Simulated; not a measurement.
Consider the energy of cell A over Pt (fcc). Reaction: 36 Pt (fcc) → cell A. The sign is products less reactants. The value is per atom of the right-hand side.

Cell A: a cell of composition Pt36, 20.03 g/cm³, made of two fcc grains that meet in two tilt grain boundaries per cell, with a, b and their angle held at those of the matching supercell of unstrained Pt (fcc, Fm-3m) and c kept fixed in the PBE relaxation; spin state with PBE: run without spin, k-point mesh 13×5×2.
```xyz
36
Lattice="2.8086 0.0000 0.0000 0.0000 8.4259 0.0000 0.0000 0.0000 24.5976" Properties=species:S:1:pos:R:3 pbc="T T T"
Pt     0.0000     0.0423     0.5874
Pt     0.0000     5.6373     4.4362
Pt     0.0000     1.8575     5.8527
Pt     0.0000     7.5098     9.8638
Pt     2.8086     3.7317    11.0572
Pt     1.4043     7.0014     2.4346
Pt     1.4043     3.2862     3.8536
Pt     1.4043     5.1732     9.0831
Pt     1.4043     1.3672    10.5402
Pt     1.4043     2.3536     1.2413
Pt     1.4043     7.9498     5.1727
Pt     1.4043     4.2279     6.4458
Pt     1.4043     0.4481     7.8623
Pt     1.4043     6.0431    11.7110
Pt     0.0000     4.7182     1.7583
Pt     0.0000     0.9122     3.2154
Pt     0.0000     6.5614     7.1258
Pt     0.0000     2.7992     8.4449
Pt     0.0000     1.8301    12.8862
Pt     0.0000     4.6610    16.7350
Pt     0.0000     8.4408    18.1515
Pt     0.0000     2.7885    22.1626
Pt     0.0000     6.5666    23.3560
Pt     1.4043     3.2969    14.7334
Pt     1.4043     7.0122    16.1524
Pt     1.4043     5.1252    21.3818
Pt     1.4043     0.5053    22.8390
Pt     1.4043     7.9447    13.5401
Pt     1.4043     2.3485    17.4714
Pt     1.4043     6.0704    18.7446
Pt     1.4043     1.4243    20.1610
Pt     1.4043     4.2553    24.0098
Pt     0.0000     5.5801    14.0570
Pt     0.0000     0.9602    15.5142
Pt     0.0000     3.7369    19.4246
Pt     0.0000     7.4991    20.7437
```

Reference: Pt (fcc, Fm-3m), 1 atom in the cell, the relaxed perfect crystal repeated, atoms not moved again, k-point mesh 13×5×53 on the run's own vectors.

Computed with an electronic-structure code (plane waves, PAW), the program's default PAW set, cutoff 420 eV, 500 eV for r2SCAN. The structures are at rest with PBE, within the held lattices; other levels are single points on them. Neutral cells; Fermi-Dirac smearing of at most 0.10 eV in the solids, energies taken to zero width. The lattices are those relaxed with PBE or held as stated, so at other levels the solids can be strained, which adds to the spread. Larger cells are relaxed from a start prepared with the learned potential CHGNet, on a coarser mesh till forces fall under 0.03 eV/Å, which some starts already meet. A dispersion term (D3(BJ), or D4 for r2SCAN) was computed beside these levels and is taken off wherever the name lacks it. The PAW files were made for PBE and serve at the other functionals too. Space groups of crystals are read within 0.01 Å. Nuclei at rest; no vibrational terms. The structures are the rest points that the relaxations reached, not proven lowest. Spin-orbit coupling is left out. Values are for these cell sizes. Cell A has symmetry Pnma within 0.02 Å and got no random move, so less symmetric positions, which may lie lower, weren't tried.

### Question
What is the computed value (PBE)?

### Answer
54 meV/atom, for 36 Pt (fcc) → cell A.

### Question
List the value at the remaining levels and say how far they part.

### Answer
| Level | value (meV/atom) | less PBE |
|---|---|---|
| r2SCAN | 57 | 3 |

The levels shown span only 3 meV/atom, too little to tell them apart.

The program is a code for electronic structure.
